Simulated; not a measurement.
Structures of equal composition on the (0001) surface of wurtzite GaN (Ga plane on top): 2x2 O adatom at H3; 2x2 O adatom at T4. The slabs share one bottom face, and each structure is named by its start. These are constructed structures in small cells; real faces may alloy, dewet or reconstruct in larger ones, and not all known structures of the face are among them. Slabs of about 14 Å with all that they carry, Fermi-Dirac smearing of 0.025 eV. Bottom of the slabs: H caps. Relaxed from the named starts with such symmetry as they have, on meshes of like density; energies extrapolated to zero smearing; no spin-orbit coupling, no U. Spin-polarised runs, if any, are marked in brackets, and their order is one that fits the cell; the others ran without spin. Where a second, spin-polarised start was run, the lower counts.

Host crystal: wurtzite GaN, with a band gap (PBE, scalar-relativistic without spin-orbit coupling).

Calculation: PBE (plane waves to 420 eV, PAW).

Problem. Order them by energy per 1x1 cell (lowest first) at the level PBE.

Solution. 2x2 O adatom at H3 (0.000 eV [spin start, no net moment], metallic, with an odd number of electrons in the cell), 2x2 O adatom at T4 (0.233 eV (1 N–O bonds broke) [spin start, no net moment], metallic too: the number of filled bands differs between k-points, though the 4x4x1 mesh has no level close to the Fermi level)
